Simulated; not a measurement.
What biaxial strain −2.08 %, plane normal [111], relaxed out of plane does to MgTe

Start from MgTe in the zinc blende structure (space group F-43m, No. 216; a = 6.509 Å). Axes: x, y, z lie along the cube axes.

Perturbation: biaxial strain −2.08 %, plane normal [111], relaxed out of plane (Cartesian); in-plane vectors clamped, the third vector and the atoms free.

All numbers come from DFT with PBE, PAW potentials and a 420 eV plane-wave cutoff, spin-orbit coupling left out. k-mesh 9×9×9 (Γ-centred); smearing 0.05 eV (Fermi–Dirac).

| quantity | base | changed | shift |
|---|---|---|---|
| volume per atom | 34.48 Å³ | 33.59 Å³ | -0.883 Å³ |
| space group | F-43m (No. 216) | R3m (No. 160) | – |
| shortest interatomic distance | 2.819 Å | 2.790 Å | -0.0285 Å |
| energy relative to the base (free energy F) | 0 meV/atom | +5.9 meV/atom | +5.9 meV/atom |
| pressure (mean of the normal stresses, compression positive) | -0.01 GPa | 0.90 GPa | +0.903 GPa |
| band gap | 2.33 eV | 2.34 eV | +0.01 eV |
| gap character | direct at Γ | direct at Γ | – |
| electron mass | 0.17 mₑ (at Γ) | 0.16 mₑ out of plane, 0.18 mₑ in plane (at Γ) | – |
| valence-band top at Γ (three highest levels, from the VBM) | 0.00, 0.00, 0.00 eV | 0.00, 0.00, -0.24 eV | – |
| valley order (the lowest conduction-band minima on the path, energy above the VBM, named in the base's zone) | Γ 2.33 eV; X along ⟨100⟩ 2.88 eV; L along ⟨111⟩ 3.17 eV | Γ 2.34 eV; X along [100] 2.74 eV; L along [1-11] 3.08 eV; L along [111] 3.35 eV | – |
| out-of-plane strain | – | +1.62 % | – |
| ratio −ε⊥/ε∥ | – | 0.78 | – |
| mean in-plane stress (compression positive) | – | +1.3 GPa | – |

Cost of the whole job for the changed cell (relaxation, final SCF and bands): roughly 40 core-seconds.

With Te present, leaving out spin-orbit coupling can change the band edges. Effective masses come from finite differences of ±0.01 Å⁻¹. No phonon test of stability was made. k-point labels follow each cell's own Brillouin zone.
